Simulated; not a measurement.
# GeSe2, pressure series

Start from GeSe2 (space group P2_1/c, No. 14; a = 6.5132 Å, b = 5.6018 Å, c = 7.5191 Å, α = γ = 90.00°, β = 91.50°; a hypothetical model cell with Se–Se pairs and six-coordinate Ge, metallic at this level; not the layered semiconductor of GeSe4 tetrahedra known at ambient pressure, which has the same space group).

Cell and atoms are relaxed at each pressure.

Calculations: plane-wave PAW DFT at the PBEsol level (unnamed code 420 eV), no spin-orbit coupling.

Notes on the quantities. enthalpy: H = E + PV relative to the base's energy.

| case | density | shortest interatomic distance | enthalpy |
|---|---|---|---|
| base | 5.58 g/cm³ | 2.411 Å | – |
| pressure −2 GPa | 5.23 g/cm³ | 2.368 Å | -0.29 eV/atom |
| pressure −1 GPa | 5.44 g/cm³ | 2.394 Å | -0.14 eV/atom |
| pressure 0.3 GPa | 5.62 g/cm³ | 2.415 Å | +0.04 eV/atom |
| pressure 0.7 GPa | 5.68 g/cm³ | 2.419 Å | +0.10 eV/atom |
| pressure 1.5 GPa | 5.77 g/cm³ | 2.428 Å | +0.21 eV/atom |
| pressure 3 GPa | 5.94 g/cm³ | 2.440 Å | +0.41 eV/atom |
| pressure 5 GPa | 6.17 g/cm³ | 2.451 Å | +0.68 eV/atom |
| pressure 7.5 GPa | 6.42 g/cm³ | 2.442 Å | +0.99 eV/atom |
| pressure 10 GPa | 6.65 g/cm³ | 2.428 Å | +1.30 eV/atom |

Load acts through the strain it causes; cell and atoms are relaxed under it. No phonon test of stability was made. No other phases were tried under pressure. The final runs are not spin-polarised.
